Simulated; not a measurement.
The reference is W in the bcc (W type) structure (space group Im-3m, No. 229; relaxed with 0.1 eV smearing).

```
W
1.0
   -1.59190     1.59190     1.59190
    1.59190    -1.59190     1.59190
    1.59190     1.59190    -1.59190
W
1
Cartesian
  0.00000   0.00000   0.00000
```

Cartesian axes are those of the cell as printed.

Computed with PBE (PAW; 420 eV plane waves; spin-orbit coupling left out).

Modification: the cell is stretched by 3.00 % along z with no lateral relaxation, atoms relaxed at fixed cell.

### Question
Predict the stress tensor and what it implies for the stiffness.

### Answer
Stress of the strained cell less that of the base (GPa, compression positive):
```
   -5.5     0.0     0.0
    0.0    -5.5     0.0
    0.0     0.0   -13.8
```

Then −Δσ_ii/ε with ε = 0.0300 gives secant stiffness values (nonlinear terms included at this strain): C33 ≈ 459 GPa, C13 ≈ 185 GPa and C23 ≈ 185 GPa.

As a check, the harmonic strain energy −½ V₀ Δσ:ε is 21 meV/atom; the computed energy rise is 22 meV/atom.

Stability against distortions was not tested. The final runs are not spin-polarised.
